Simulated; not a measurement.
Cell and atoms of molten In24O38Zr: The frame is taken from the liquid, at a set temperature of 2400 K (mean kinetic temperature of the stretch 2414 K), run with the CHGNet potential and a short-range wall. O atoms were pushed apart under 1.9 Å during the dynamics, to hinder bonds among them. The volume is set by the preparation, not predicted. It is a model cell: composition and starting density were chosen by hand, and all elements were melted together. Levels lie close to the Fermi energy in this frame, and no moments were tried. The stretch lasted under a few ps.

```xyz
63
Lattice="9.6175 0.0000 0.0000 0.0000 9.6175 0.0000 0.0000 0.0000 9.6175" Properties=species:S:1:pos:R:3 pbc="T T T"
In     4.0816     2.7013     4.4100
In     7.4910     3.1810     8.7853
In     5.0823     4.3657     7.7333
In     9.3756     9.3736     9.4505
In     4.3156     6.5637     5.0070
In     3.7051     9.5413     4.8667
In     3.3404     1.5767     8.3534
In     6.7132     4.5549     4.9056
In     0.2393     4.1364     4.6052
In     1.1194     7.2043     5.9245
In     9.4226     8.3579     3.4465
In     9.3661     1.5757     6.4752
In     5.6118     1.2589     6.7476
In     7.4744     1.4613     3.0348
In     2.5404     6.5486     2.7683
In     1.6397     1.1982     2.0924
In     5.6469     5.0743     1.9451
In     7.2590     7.6037     5.2451
In     5.7316     8.1821     2.1947
In     9.1192     6.4164     9.0908
In     2.5777     5.0375     9.2800
In     9.2660     4.5689     1.6090
In     4.6712     2.4204     1.1513
In     2.9625     8.2106     9.1201
O      8.1496     2.8990     1.6468
O      6.2601     8.6355     6.7265
O      6.1140     0.5420     1.7275
O      9.4509     8.8000     5.8010
O      0.9561     3.5172     6.3018
O      2.1609     6.7885     0.7962
O      3.3724     1.7066     2.8110
O      4.3184     4.5629     5.4372
O      6.9561     3.7379     6.8114
O      7.4311     8.4624     3.5571
O      9.5522     4.3345     9.1658
O      9.4941     0.3223     2.1353
O      6.9463     5.3214     9.2030
O      6.0161     6.3292     6.4892
O      3.0506     4.5626     7.3486
O      5.1504     7.0653     0.9124
O      4.0675     6.5471     8.4906
O      5.5691     0.9240     4.4919
O      5.9360     3.1095     3.3946
O      1.0647     7.9823     8.0237
O      1.8989     8.3707     3.1867
O      1.6710     5.8021     4.3523
O      2.9251     2.7761     0.3475
O      3.4052     1.7188     6.2065
O      1.2653     0.6487     7.7499
O      4.9255     9.4881     8.1122
O      8.0049     8.0753     9.1915
O      8.7386     6.2424     6.6897
O      3.6326     0.5143     0.6449
O      8.5442     2.1642     4.7148
O      8.2785     4.8721     3.5776
O      9.0006     6.5645     1.6259
O      5.6736     2.4898     8.8056
O      4.2946     7.9572     3.5332
O      3.6296     4.8679     2.2250
O      8.4291     1.2822     8.3357
O      5.8635     5.8699     3.8327
O      3.2270     8.1289     6.0552
Zr     6.0954     7.4203     8.4299
```

The numbers are results of PBE, scalar-relativistic without spin-orbit coupling (plane waves to 420 eV, PAW), not measurements. Sampling: the zone centre alone; Fermi-Dirac width 0.1 eV; no spin polarisation. One k-point is coarse where levels lie close to the Fermi energy, as here: forces can move by some tenths of an eV/Å on a denser mesh.

**Question.** What static pressure (without the ions' kinetic part) does the frame have on this sampling and cutoff?

**Answer.** 7.93 GPa

**Question.** What forces act on the atoms?

**Answer.** 
| atom | Fx | Fy | Fz |
|---|---|---|---|
| In1 | 0.71 | 2.88 | 0.64 |
| In2 | 5.59 | 0.83 | 1.58 |
| In3 | -0.05 | 2.20 | -1.87 |
| In4 | 1.93 | 3.24 | -1.26 |
| In5 | -0.77 | -1.03 | 3.30 |
| In6 | -0.07 | 0.84 | -2.27 |
| In7 | -3.24 | -1.34 | -0.95 |
| In8 | 1.32 | -3.32 | 2.58 |
| In9 | 0.06 | 0.20 | 0.74 |
| In10 | -0.02 | -0.13 | 2.05 |
| In11 | 2.05 | -1.07 | -0.41 |
| In12 | 1.81 | -0.61 | 0.86 |
| In13 | 2.68 | -0.97 | -1.28 |
| In14 | -1.03 | 0.29 | 0.07 |
| In15 | 1.26 | -0.04 | -2.45 |
| In16 | 1.37 | -0.48 | -1.34 |
| In17 | 0.92 | 0.22 | -0.93 |
| In18 | 1.12 | -1.49 | 4.65 |
| In19 | 3.49 | 5.60 | 3.13 |
| In20 | 0.68 | -1.19 | -2.38 |
| In21 | -0.66 | -0.61 | 0.74 |
| In22 | -0.63 | -0.74 | 1.22 |
| In23 | 2.93 | -2.59 | 2.80 |
| In24 | 0.30 | 0.98 | -0.48 |
| O25 | -0.29 | -0.42 | -1.52 |
| O26 | 0.91 | 1.06 | -0.14 |
| O27 | 0.41 | 1.19 | -0.14 |
| O28 | -1.06 | 0.68 | -2.66 |
| O29 | -0.45 | -1.60 | 0.44 |
| O30 | -1.13 | -0.62 | -0.98 |
| O31 | -0.07 | 0.11 | 1.63 |
| O32 | 0.78 | -1.88 | -0.51 |
| O33 | -0.85 | -1.41 | -0.61 |
| O34 | -0.68 | 1.20 | -2.45 |
| O35 | 0.96 | 0.40 | 0.05 |
| O36 | -1.14 | 0.65 | -1.83 |
| O37 | -1.52 | 0.04 | 0.27 |
| O38 | -0.62 | -0.64 | 0.58 |
| O39 | -0.42 | -0.93 | 1.57 |
| O40 | -0.36 | -3.44 | -4.15 |
| O41 | 1.50 | 0.21 | -0.83 |
| O42 | -0.58 | -0.02 | 2.36 |
| O43 | -0.38 | 1.05 | -1.47 |
| O44 | 0.26 | -1.40 | 1.79 |
| O45 | -1.97 | 3.00 | 0.87 |
| O46 | -1.21 | -0.62 | 2.15 |
| O47 | -3.03 | 3.18 | -1.17 |
| O48 | 1.10 | -0.45 | -0.07 |
| O49 | 1.25 | 0.94 | 1.45 |
| O50 | -1.62 | -0.49 | 1.87 |
| O51 | -4.09 | -0.88 | -0.46 |
| O52 | 0.90 | 0.51 | -0.86 |
| O53 | -1.94 | -2.66 | -0.96 |
| O54 | 0.09 | -0.10 | -0.76 |
| O55 | 1.02 | 0.43 | 0.40 |
| O56 | 0.66 | 1.03 | 0.30 |
| O57 | -3.58 | -0.56 | -0.06 |
| O58 | -0.89 | 0.43 | 0.46 |
| O59 | -0.32 | -1.10 | -0.56 |
| O60 | -1.24 | 1.08 | -0.20 |
| O61 | 0.25 | 3.49 | -2.69 |
| O62 | -1.56 | -2.93 | 1.43 |
| Zr63 | -0.83 | -0.16 | -1.26 |
(forces in eV/Å)
